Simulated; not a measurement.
GaN (P6_3mc), PBEsol with spin-orbit coupling, rigid bands. Band gap 1.88 eV, N_c = 1.90e18 cm⁻³ and N_v = 8.94e19 cm⁻³ at 300 K, conductivity masses along x (a = (3.18, 0.00, 0.00) Å; b = (-1.59, 2.76, 0.00) Å; c = (0.00, 0.00, 5.19) Å) of 0.186 mₑ (electrons) and 1.44 mₑ (holes). Take k_BT = 0.02585 eV.

What thermal injection velocity √(2k_BT/πm) limits a ballistic channel along the direction named?

1.25e7 cm/s for electrons and 4.48e6 cm/s for holes, a ratio of √(m_h/m_e) = 2.78, for dilute carriers.

Find the intrinsic carrier density and the intrinsic Fermi level.

n_i = √(N_c N_v) exp(−E_g/2k_BT) = 1.30e19 × exp(−36.36) = 2.1e3 cm⁻³. The level lies (k_BT/2) ln(N_v/N_c) = 50 meV from mid-gap (positive towards the conduction band). Each 0.1 eV added to the gap lowers n_i by a factor of 6.9.

Rigid bands with the computed gap, which PBEsol puts far too low for GaN, so the real intrinsic density is many orders of magnitude smaller; masses take one relaxation time for all states.
